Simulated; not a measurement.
Unnamed-code run on PbI2 (P-3m1, 3 atoms in the cell): self-consistent single point.

Method of the run: LDA (PW92), default PAW files made with PBE (plane waves; the unnamed code).

The change in words: lattice scaled by 0.985; basis.ecutwfc: 420 eV → 250 eV. Reference geometry:
```yaml
crystal:
  lattice:
    - [4.61269, 0.00000, 0.00000]
    - [-2.30634, 3.99471, 0.00000]
    - [0.00000, 0.00000, 7.25703]
  atoms:
    - { symbol: Pb, position: [0.00000, 0.00000, 0.00000] }
    - { symbol: I, position: [0.66667, 0.33333, 0.74095] }
    - { symbol: I, position: [0.33333, 0.66667, 0.25905] }
```

Reference input (self-consistent single point, DFT, LDA (PW92), plane waves, default PAW files made with PBE): basis.ecutwfc = 420 eV; kpoints.mp_grid.grid = 6 6 3; hamiltonian.xc = lda; hamiltonian.pseudopotentials = {kind: paw} (the program's default PAW files); scf.occupations.method = fixed. This run's input differs from it in these lines:

Unnamed-code input:
```diff
@@ -2,5 +2,5 @@
   lattice:
-    - [4.612690, 0.000000, 0.000000]
-    - [-2.306345, 3.994707, 0.000000]
-    - [0.000000, 0.000000, 7.257030]
+    - [4.543500, 0.000000, 0.000000]
+    - [-2.271750, 3.934786, 0.000000]
+    - [0.000000, 0.000000, 7.148175]
   atoms:
@@ -10,3 +10,3 @@
 basis:
-  ecutwfc: 420.0
+  ecutwfc: 250.0
 kpoints:
```

Output, abridged:

```
SCF iter   1: F=—  HF=-26313.452549 eV  |F-HF|=—  |Δ(HF+E_count)|=         —  Δρ=1.29e-2  dr2=9.31e-2  ethr=1.77e-3  ⟨swp⟩=5.2  Hψ=1740  notcnv=0  defer=47
all-band conjugate gradients solve this SCF's bands
preconditioner: auto → Resta (q_TF=auto, 2.317 Å⁻¹)
SCF iter   2: F=—  HF=-26313.393835 eV  |F-HF|=—  |Δ(HF+E_count)|=   5.87e-2  Δρ=5.32e-3  dr2=1.24e-2  ethr=1.94e-4  ⟨swp⟩=2.0  Hψ=1073  notcnv=0  defer=49
   [... lines left out ...]
SCF iter   4: F=—  HF=-26313.388288 eV  |F-HF|=—  |Δ(HF+E_count)|=   5.66e-5  Δρ=1.88e-4  dr2=5.13e-5  ethr=1.30e-6  ⟨swp⟩=2.0  Hψ=631  notcnv=0  defer=49
SCF iter   5: F=—  HF=-26313.388284 eV  |F-HF|=—  |Δ(HF+E_count)|=   3.98e-6  Δρ=3.90e-5  dr2=3.42e-6  ethr=1.07e-7  ⟨swp⟩=2.0  Hψ=626  notcnv=0  defer=40
SCF iter   6: F=—  HF=-26313.388284 eV  |F-HF|=—  |Δ(HF+E_count)|=   7.97e-7  Δρ=1.37e-5  dr2=4.87e-7  ethr=7.12e-9  ⟨swp⟩=3.0  Hψ=799  notcnv=0  defer=40
SCF iter   7: F=-26313.388284 eV  HF=-26313.388284 eV  |F-HF|=1.41e-8  |Δ(HF+E_count)|=   1.18e-7  Δρ=2.83e-6  dr2=1.76e-8  ethr=2.08e-10  ⟨swp⟩=12.6  Hψ=2723  notcnv=0
SCF 1 converged in 7 iterations: F = -26313.388284 eV  dr2 = 1.76e-8
Free energy (F): -26313.388284 eV
Internal energy: -26313.388284 eV  (E = F + TS)
E sigma→0 (E₀):  -26313.388284 eV
Fermi energy:    4.512058 eV
--- Forces (eV/Å), atoms counted from 1 ---
  atom   1  Pb    -0.00000000     0.00000000     0.00000000
  atom   2  I     -0.00000000     0.00000000     0.04344042
  atom   3  I      0.00000000    -0.00000000    -0.04344042
--- Stress (GPa, compression-positive) ---
       -0.997784      -0.000000       0.000000
        0.000000      -0.997784      -0.000000
        0.000000      -0.000000      -1.051267
  P = ⅓ Tr σ = -1.0156 GPa (-10.156 kbar)
  The stress holds the Pulay correction. Without it, at fixed plane waves, as pw.x and ABINIT print it: P = -25.0828 GPa
```

The run converged in 7 iterations. Against the reference run the free energy rises by 784 meV/atom, the pressure goes from -2.03 to -1.02 GPa, the largest force goes from 0.260 to 0.043 eV/Å and the gap on the mesh hardly changes (2.249 to 2.243 eV).

The starting cell comes from a database of computed structures (which also holds hypothetical and non-ambient phases and stackings), without a prior relaxation at this level. For this run, on top of that: lattice scaled by 0.985. Spin-orbit coupling is off. The unnamed code's pressure includes its estimate of the finite-basis (Pulay) stress. Without the estimate this run gives -25.08 GPa. The cutoff lies below the one recommended for these files. The rise in energy comes from this small basis, not from the compression: the reference cell is under negative pressure, so shrinking it slightly lowers the energy. The shifts in pressure and force mix both changes and don't show the effect of compression alone.
